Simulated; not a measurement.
# The (110) surface of zinc-blende CdSe in its 1x1 cell (cut with top plane Cd + Se, bottom plane Cd + Se), outermost plane spacing 2.19 Å in the ideal cut

These are PBE (plane waves to 420 eV, PAW) values and carry that method's errors.

Slab: 12 atoms, Cd6Se6, 11.0 Å thick at the start; k 6x4x1, smearing 0.025 eV, dipole-corrected; all atoms relaxed; symmetry of the start imposed; no spin, no spin-orbit, no U.

```json
{
  "surface energy (mean of both faces)": "0.27 J/m^2",
  "surface_energy_before_relaxation": "0.51 J/m²",
  "ionisation potential (bulk valence edge below the top vacuum level)": "5.84 eV",
  "electron affinity (the ionisation potential less the bulk band gap)": "5.34 eV",
  "energy_released_by_relaxation": "0.82 eV",
  "cost": "around 15 core-minutes (rough)"
}
```
